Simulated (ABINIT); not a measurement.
Band structure of a sheet of Te2Pt (3 atoms in the cell).

```
Te2Pt
1.0
    4.01356     0.00000     0.00000
   -2.00678     3.47585     0.00000
    0.00000     0.00000    17.26327
Pt Te
1 2
Direct
  0.00000   0.00000   0.50000
  0.33333   0.66667   0.59452
  0.66667   0.33333   0.40548
```

Computed with PBE, PAW (JTH v2.0 PBE PAW) (plane waves; ABINIT).

Settings: pseudos = [Pt.GGA_PBE-JTH.xml, Te.GGA_PBE-JTH.xml]; ecut = 21 Ha; pawecutdg = 42 Ha; ixc = 11; occopt = 3; tsmear = 0.1 eV; ngkpt = 8 8 1; nshiftk = 1; shiftk = 0 0 0; potentials = JTH v2.0 PBE PAW; kptopt = 1; nstep = 50; tolvrs1 = 1e-08.

The starting cell was generated: these elements placed on a structure prototype, without a prior relaxation; it need not be a known phase or ordering of this composition. Spin-orbit coupling is off. Spin polarisation is off.

These are the values that this program gave, and no reference: the one-centre exchange-correlation terms come from a truncated expansion.

Levels in eV from the Fermi level, bands 8 to 15:
| point | 8 | 9 | 10 | 11 | 12 | 13 | 14 | 15 |
|---|---|---|---|---|---|---|---|---|
| Γ | -2.32 | -1.33 | -0.01 | -0.01 | 1.69 | 1.69 | 3.20 | 4.23 |
| M | -2.47 | -2.26 | -1.99 | -1.56 | 0.98 | 1.29 | 2.51 | 4.65 |
| K | -2.75 | -2.62 | -1.60 | -1.60 | 0.47 | 0.47 | 3.28 | 5.87 |

No band crosses the Fermi level by more than 0.03 eV along this path.
